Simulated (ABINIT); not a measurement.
A short convergence ladder for TlBr (Pm-3m, 2 atoms in the cell)

```xyz
2
Lattice="4.0020 0.0000 0.0000 0.0000 4.0020 0.0000 0.0000 0.0000 4.0020" Properties=species:S:1:pos:R:3 pbc="T T T"
Tl     0.0000     0.0000     0.0000
Br     2.0010     2.0010     2.0010
```

Base method: LDA (PW92), norm-conserving pseudopotentials (PseudoDojo nc-sr-04 LDA standard) (plane waves; ABINIT).

Base settings: pseudos = [Tl.upf, Br.upf]; ecut = 31 Ha; occopt = 3; tsmear = 0.00036749 Ha; ngkpt = 5 5 5; nshiftk = 1; shiftk = 0 0 0; potentials = PseudoDojo nc-sr-04 LDA standard; nband = 15; kptopt = 1.

**Zone-centre phonons against the cutoff**

In this ladder: occopt = 1; tsmear = default; nband = 10; tolvrs = default; prtwf = default; prtden = default; istwfk = *1; tolvrs1 = 1e-16; ndtset = 3.

The mesh stays at the base's, so the ladder's end is converged at best in this setting alone.

Only quantities that move along the ladder and can be compared are tabulated.

| ecut | largest Born charge (mean of the diagonal) (e) |
|---|---|
| 16 Ha | 2.278 |
| 22 Ha | 2.128 |
| 26 Ha | 2.121 |
| 31 Ha | 2.120 |

Coarsest ecut that holds the largest Born charge (mean of the diagonal) within 0.01 e of the last step, with all finer ones: 22 Ha; the step before is off by 0.16 e.

On the base run: the starting cell has typed, rounded lattice constants, without a prior relaxation at this level. Its lattice was rescaled by up to half a per cent. In the base run, with a pressure of about -3 GPa the cell is away from its equilibrium volume at this level.
